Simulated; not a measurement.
A computed series for Be2C: response to strain

Start from Be$_{2}$C (space group Fm-3m, No. 225; a = 4.311 Å). Axes: x, y, z lie along the cube axes.

Strains are applied to the cell and any free atomic positions relax.

Method: plane-wave PAW DFT at the PBEsol level (unnamed code 420 eV), scalar-relativistic without spin-orbit coupling.

```tsv
uniaxial strain ε_zz (%)	band gap (eV)
0	1.08
1	1.00
1.5	0.96
2	0.92
2.5	?
3	0.85
```

Task: Fit E_g = E₀ + Dε (ε in %) to the rows shown and predict the withheld row.

Result: Least squares on the printed values gives E₀ = 1.08 eV, D = -77.0 meV per % of strain (largest residual 0.00 eV); this predicts 0.88 eV, and the run gives 0.89 eV, in agreement.

Stability against distortions was not tested.
